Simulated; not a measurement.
The parent structure is CsSnI$_{3}$ in the cubic perovskite structure (space group Pm-3m, No. 221).

```
CsSnI3
1.0
    6.27122     0.00000     0.00000
    0.00000     6.27122     0.00000
    0.00000     0.00000     6.27122
Cs Sn I
1 1 3
Direct
  0.00000   0.00000   0.00000
  0.50000   0.50000   0.50000
  0.00000   0.50000   0.50000
  0.50000   0.50000   0.00000
  0.50000   0.00000   0.50000
```

Cartesian axes are those of the cell as printed.

Computed with plane-wave PAW DFT at the PBE level (unnamed code 420 eV), no spin-orbit coupling, earlier PAW set.

For the base:

| Property | Value |
|---|---|
| Band gap | 0.45 eV |

The change: biaxial strain +1.51 %, plane normal [001], relaxed out of plane (Cartesian); in-plane vectors clamped, the third vector and the atoms free.

Q: What happens to the band gap and out-of-plane strain?

A: The band gap goes up by 0.08 eV, from 0.45 eV to 0.53 eV; the out-of-plane strain amounts to -0.14 %.

Spin-orbit coupling, missing from the scalar runs, can matter with I. Whether these cells are dynamically stable was not tested. Many cubic perovskites are stable only at high temperature; tilts and polar distortions were not tested.
